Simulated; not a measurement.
Base system: InAgTe₂ in the chalcopyrite structure (space group I-42d, No. 122).

```
CELL_PARAMETERS angstrom
     -3.21597     3.21597     6.38292
      3.21597    -3.21597     6.38292
      3.21597     3.21597    -6.38292
ATOMIC_POSITIONS crystal
  In 0.50000 0.50000 0.00000
  In 0.25000 0.75000 0.50000
  Te 0.37500 0.36624 0.49124
  Te 0.63376 0.12500 0.00876
  Te 0.87500 0.88376 0.50876
  Te 0.11624 0.62500 0.99124
  Ag 0.00000 0.00000 0.00000
  Ag 0.75000 0.25000 0.50000
```

Calculations: PBEsol, scalar-relativistic without spin-orbit coupling.

For the base:

* **Volume per atom**: 33.01 Å³
* **c/a ratio**: 1.985

Perturbation: cell and atoms relaxed at a pressure of 4.5 GPa.

Q: What happens to the volume per atom and c/a ratio?

A: The volume per atom falls by 2.61 Å³ (33.01 Å³ → 30.40 Å³); the c/a ratio decreases by 0.002 (1.985 → 1.983).

Load acts through the strain it causes; cell and atoms are relaxed under it. Stability against distortions was not tested.
